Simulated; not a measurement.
Al (fcc), Σ27 (115) [1-10] symmetric tilt. One Fe atom replaces one Al atom in a bicrystal of 44 atoms (one solute to 42 Å² of one boundary, a high coverage); atoms relaxed, cell held. Energies count from the site farthest from both boundaries, which lies only 4.1 Å away; negative means that the solute is drawn to the site. The cell is neutral. k-points: Γ-centred 2×11×2 mesh; occupations: Fermi-Dirac, 0.10 eV; spin-polarised, moments started parallel. No spin-orbit coupling.

Sites tried, by distance from the nearest boundary plane (Å): 0.14, 0.14, 1.22, 1.22.

Question: Does Fe segregate by PBE, and with what energy at each site?

Answer: 0.14 Å: -0.13 eV; 0.14 Å: -0.13 eV; 1.22 Å: -0.24 eV; 1.22 Å: -0.24 eV. The most favoured site tried binds it by 0.24 eV.
